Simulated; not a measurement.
**What uniaxial stress, 2 GPa tension along z does to Tm**

The reference is Tm in the hcp (Mg type) structure (space group P6_3/mmc, No. 194; a = 3.6726 Å, c = 6.0016 Å; ferromagnetic; relaxed with 0.1 eV smearing). Axes: x lies along a and z along c of the hexagonal cell.

The change: uniaxial stress, 2 GPa tension along z; all other stress components relax to zero.

Calculations: PBE (PAW; 420 eV plane waves; no SOC). Settings: 18×18×10 k-points, 0.1 eV Fermi–Dirac smearing.

The volume per atom goes up by 1.49 Å³ (35.05 Å³ → 36.54 Å³) and the space group stays P6_3/mmc (No. 194). The shortest interatomic distance drops by 0.0083 Å, from 3.673 Å to 3.664 Å and the energy rises by 11 meV/atom. The magnetic state stays ferromagnetic and the strain response (xx, yy, zz) amounts to (−0.23, −0.23, +4.71) %. The secant Young's modulus along z amounts to 43 GPa and the mean lateral Poisson ratio comes out as 0.05.

Final structure:

```
CELL_PARAMETERS angstrom
      3.66436     0.00000     0.00000
     -1.83218     3.17343     0.00000
      0.00000     0.00000     6.28430
ATOMIC_POSITIONS crystal
  Tm 0.33333 0.66667 0.75000
  Tm 0.66667 0.33333 0.25000
```

Other magnetic orders, which the real material may have, were not ruled out. Open 4f shells without U are poorly described: the site moments of about 1.2 μB point to a nearly divalent 4f¹³ state, whereas real Tm metal is trivalent (4f¹²). The cell is therefore much too large, and the strain and stiffness above belong to this state, not to the real metal. Stability under load was not tested beyond the relaxation.
